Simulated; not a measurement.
A structure of zinc blende InN, (111) cell, strained to BAs (InN held in this type, which need not be the stable form; held in plane at the lattice of BAs) off equilibrium:

```
CELL_PARAMETERS angstrom
      3.40084     0.00000     0.00000
     -1.70042     2.94522     0.00000
      0.00000     0.00000     9.03668
ATOMIC_POSITIONS crystal
  In 0.00000 0.00000 0.00000
  N  0.00000 0.00000 0.25000
  In 0.33333 0.66667 0.33333
  N  0.33333 0.66667 0.58333
  In 0.66667 0.33333 0.66667
  N  0.66667 0.33333 0.91667
```

All values below come from PBE (plane waves to 420 eV, PAW). Scalar-relativistic, without spin–orbit coupling. Its k-point mesh 12×12×4, Fermi–Dirac width 0.01 eV.

### Question
What forces act on the atoms (eV/Å, in the order given), and what is the pressure?

### Answer
```
atom     Fx     Fy      Fz
----  -----  -----  ------
In1   0.000  0.000   0.817
N2    0.000  0.000  -0.817
In3   0.000  0.000   0.817
N4    0.000  0.000  -0.817
In5   0.000  0.000   0.817
N6    0.000  0.000  -0.817
```

Pressure: 10.49 GPa.
